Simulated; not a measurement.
Time series of an NVE run of composition Si15Sb, cell Si60Sb4, brought to this temperature after a much hotter stage [in the run: it was liquid; density 2.74 g/cm³]. All values below come from PBE (plane waves, PAW). Free energies are counted from the first row's. On the run's last frame a denser k-mesh moved the forces by 0.090 eV/Å rms, the static pressure by 0.08 GPa and the free energy by 7 meV/atom, which is about how far such values are converged.

```csv
t (fs),F − F0 (eV),E_kin (eV),P (GPa)
0.0,0.000,16.016,0.53
90.0,0.965,15.055,0.12
180.0,-1.219,17.226,-0.95
270.0,-1.482,17.489,-0.96
360.0,0.377,15.641,0.41
450.0,0.615,15.400,-0.13
540.0,-2.148,18.160,-0.54
630.0,-0.571,16.584,1.72
720.0,0.913,15.104,-1.08
810.0,-2.635,18.644,-1.01
900.0,-1.346,17.352,-0.31
990.0,0.495,15.524,-0.53
1080.0,-0.608,16.617,-0.91
1170.0,-0.434,16.444,-0.25
1260.0,0.121,15.891,-0.08
1350.0,-0.676,16.683,-0.59
1440.0,-0.672,16.684,-1.08
1530.0,1.545,14.464,0.44
1620.0,1.421,14.599,0.43
1710.0,1.374,14.637,-0.35
1800.0,-0.208,16.217,-0.91
1890.0,-0.489,16.505,-0.50
1980.0,0.168,15.848,0.11
2070.0,0.079,15.939,0.70
2160.0,1.504,14.513,1.14
2250.0,-1.303,17.314,0.17
2340.0,-0.624,16.638,-0.29
2430.0,-0.064,16.076,0.09
2520.0,-1.018,17.030,-2.05
2610.0,-1.966,17.977,-1.08
2700.0,-0.801,16.821,-1.41
2790.0,-0.287,16.297,-0.93
2880.0,0.164,15.850,-0.55
2970.0,-0.236,16.249,-0.53
3060.0,1.283,14.737,-0.66
3150.0,-0.350,16.368,-0.79
3240.0,-0.290,16.307,-1.26
3330.0,-1.067,17.084,-1.61
3420.0,-0.579,16.592,-0.20
3510.0,-0.991,17.002,-0.06
3600.0,-0.848,16.864,0.56
3690.0,0.681,15.342,0.26
3780.0,1.037,14.982,0.77
3870.0,-1.859,17.869,0.25
3960.0,-2.437,18.445,-0.34
4050.0,-1.547,17.559,-0.36
4140.0,1.018,14.998,-0.30
4230.0,0.810,15.207,-1.04
4320.0,-0.560,16.571,-0.55
4410.0,0.736,15.278,-0.02
4500.0,0.083,15.931,0.07
4590.0,-1.536,17.550,0.01
4680.0,-1.454,17.468,-0.14
4770.0,-0.307,16.319,-0.27
4860.0,-4.354,20.363,0.07
4950.0,-1.299,17.312,-1.53
5040.0,-1.658,17.657,-0.20
5130.0,-0.639,16.652,0.65
5220.0,-1.827,17.834,-0.22
5310.0,-1.454,17.465,-0.88
5400.0,-0.027,16.046,0.38
5490.0,-0.731,16.742,-1.01
5580.0,-0.043,16.056,-0.84
5670.0,-1.927,17.936,-0.65
5760.0,0.589,15.423,0.10
5850.0,0.801,15.215,1.00
5940.0,0.601,15.419,-2.50
6030.0,-1.784,17.789,-0.32
6120.0,-0.521,16.532,0.29
```

### Question
Estimate the mean temperature and pressure of the run and judge its energy conservation.

### Answer
With 3N − 3 = 189 degrees of freedom, T = 2⟨E_kin⟩/((3N − 3)k_B) = 2016 ± 11 K over all steps; mean pressure -0.30 ± 0.10 GPa; F + E_kin drifts by 0.00 meV/atom per ps, negligible against the kinetic energy of 260 meV/atom.
